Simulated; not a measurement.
Adsorption energy and surface dipole of O on the 1x1 (0001) surface of MoP (cut with top plane Mo), one in a 1x1 cell, started at the site 'bridge Mo-Mo (span 3.2 Å)', worked from the runs' numbers; total energies count from the potentials' own zero.

Level of theory: PBE (plane waves to 420 eV, PAW).

Slab: 8 atoms, 9.4 Å thick at the start under the adsorbate (thin: gaps and levels are the slab's own); k 10x10x1, smearing 0.1 eV, dipole-corrected; 3 atoms held, the rest relaxed; held to the start's symmetry, so lower structures may exist; no spin, no spin-orbit, no U, no dispersion correction. O left the bridge as it relaxed, and ended in the threefold Mo hollow above a P atom, bonded to Mo. In PBE it is, or lies within 0.03 eV of, the lowest of the starts that converged.

```
quantity                                                            value
----------------------------------------------------------  -------------
slab with the adsorbate                                     -22660.253 eV
clean slab, same cell and mesh                              -22091.613 eV
reference, ½ O2(g)                                            -564.968 eV
area of the cell                                                  9.10 Å²
change of the step from the bottom to the top vacuum level       2.391 eV
```

Q: What is the adsorption energy against this reference?

A: E(slab + adsorbate) − E(slab) − E(reference) = -3.67 eV, so in this state the adsorbate is more stable than in the reference, at a coverage of 10.98 a nm².

Q: What dipole does adsorption add to the slab along the outward normal (Helmholtz relation, ε₀ = 0.005526 e/(V·Å))?

A: p = −ε₀·A·ΔV = -0.120 e·Å = -0.58 D; its negative end points to the vacuum, which raises the vacuum level.
